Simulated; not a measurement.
Input:

```yaml
crystal:
  lattice:
    - [3.26342, 0.00000, 0.00000]
    - [1.63171, 2.82621, 0.00000]
    - [0.00000, 0.00000, 5.01919]
  atoms:
    - { symbol: Zn, position: [0.33333, 0.33333, 0.99511] }
    - { symbol: Zn, position: [0.66667, 0.66667, 0.49511] }
    - { symbol: O, position: [0.33333, 0.33333, 0.38689] }
    - { symbol: O, position: [0.66667, 0.66667, 0.88689] }
```

No spin polarisation.

The values are results of DFT with LDA, PAW potentials and a 420 eV plane-wave cutoff, without spin-orbit coupling, not measurements. Settings: 12×12×7 k-points, 0.05 eV Fermi–Dirac smearing.

### Question
Predict the electron mass, band gap and valence-band top at Γ.

### Answer
Electron mass: 0.16 mₑ out of plane, 0.14 mₑ in plane (at Γ)
Band gap: 0.82 eV
Valence-band top at Γ (three highest levels, from the VBM): 0.00, 0.00, -0.10 eV

The cells carry an imposed strain or load. Effective masses come from finite differences of ±0.01 Å⁻¹. Whether these cells are dynamically stable was not tested. The cell was made from ZnO in the wurtzite structure (space group P6_3mc, No. 186) by this change: biaxial strain +2.40 %, plane normal [001], relaxed out of plane.
